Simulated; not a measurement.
# A computed series for HfC: response to strain

The parent structure is HfC in the rock salt structure (space group Fm-3m, No. 225; a = 4.651 Å; relaxed with 0.1 eV smearing). Axes: x, y, z lie along the cube axes.

Strains are applied to the cell and any free atomic positions relax.

Level of theory: PBE, PAW, 420 eV (no spin-orbit coupling).

Notes on the quantities. energy relative to the base: free energy F.

```tsv
uniaxial strain ε_zz (%)	energy relative to the base (meV/atom)
0	0.0
0.5	0.5
1	1.9
1.5	?
2	7.3
2.5	11.1
3	15.8
```

### Question
Fit ΔE = Aε² + Bε³ (ε in %) to the rows shown and predict the withheld row.

### Answer
Least squares on the printed values gives A = 1.95 and B = -0.064 meV/atom (largest residual 0.1 meV/atom); this predicts 4.2 meV/atom, and the run gives 4.2 meV/atom, in agreement.

No phonon test of stability was made. The final runs are not spin-polarised.
